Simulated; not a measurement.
## A computed series for CsPbBr3: pressure series

Start from CsPbBr3 in the cubic perovskite structure (space group Pm-3m, No. 221; a = 5.938 Å).

Cell and atoms are relaxed at each pressure.

Level of theory: r2SCAN/PAW, no SOC.

| pressure (GPa) | volume per atom (Å³/atom) |
|---|---|
| -2 | 47.575 |
| -1 | 44.165 |
| 0 | 41.866 |
| 1.8 | 38.972 |
| 4.2 | 36.324 |
| 9 | ? |
| 30 | 26.088 |
| 45 | 23.673 |
| 60 | 21.944 |

**Question.** Fit the third-order Birch–Murnaghan form P(V) = (3B₀/2)[(V₀/V)^(7/3) − (V₀/V)^(5/3)]·[1 + (3/4)(B₀′ − 4)((V₀/V)^(2/3) − 1)] (squares taken in P) to the rows shown and predict the withheld row.

**Answer.** Least squares on the printed values gives V₀ = 41.900 Å³/atom, B₀ = 22.5 GPa, B₀′ = 4.3; this predicts 33.005 Å³/atom, and the run gives 32.896 Å³/atom, 0.109 lower.

The mesh was chosen for an insulator and is coarse for the gapless case. Load acts through the strain it causes; cell and atoms are relaxed under it. Whether these cells are dynamically stable was not tested. No other phases were tried under pressure. All final runs are without spin polarisation. Many cubic perovskites are stable only at high temperature; tilts and polar distortions were not tested. This is not the structure that CsPbBr3 has at room temperature and ambient pressure.
